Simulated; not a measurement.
**A computed series for Sn: alloy series**

The parent structure is Sn in the diamond structure (space group Fd-3m, No. 227; a = 6.6558 Å).

The other end (x = 1) is Si in the diamond structure (space group Fd-3m, No. 227): 20.46 Å³/atom, gap 0.61 eV.

Si replaces a fraction x of Sn; each row is one arrangement (x, atoms in the cell, starting space group or random), fully relaxed.

Calculations: PBE (plane waves to 420 eV, PAW, spin-orbit coupling left out), earlier PAW set.

Notes on the quantities. mixing energy: to 0.01 eV only: unlike meshes or grids.

```csv
variant,mixing energy,volume per atom
base,–,36.86 Å³
"x(Si) = 0.125, 8 atoms, R3m",[?],34.55 Å³
"x(Si) = 0.25, 8 atoms, R-3m",+0.17 eV/atom,32.40 Å³
"x(Si) = 0.375, 8 atoms, Pmm2",+0.15 eV/atom,29.88 Å³
"x(Si) = 0.5, 6 atoms, Imm2",+0.16 eV/atom,27.82 Å³
"x(Si) = 0.5, 8 atoms, R-3m",+0.13 eV/atom,27.94 Å³
"x(Si) = 0.5, 8 atoms, Pmm2",+0.15 eV/atom,[?]
"x(Si) = 0.75, 4 atoms, P-4m2",+0.13 eV/atom,23.89 Å³
```

**Question.** What belongs in the blanks?

**Answer.** 
- x(Si) = 0.125, 8 atoms, R3m, mixing energy: +0.07 eV/atom
- x(Si) = 0.5, 8 atoms, Pmm2, volume per atom: 27.61 Å³

Each cell is one ordered arrangement of few atoms, which overstates ordering effects compared with a random alloy. Stability against distortions was not tested. All final runs are without spin polarisation. A zero or small gap of Sn7Si, Sn5Si3, SnSi and SnSi3 can be the functional's error rather than a property of the material.

The program is a quantum-chemistry and plane-wave code.
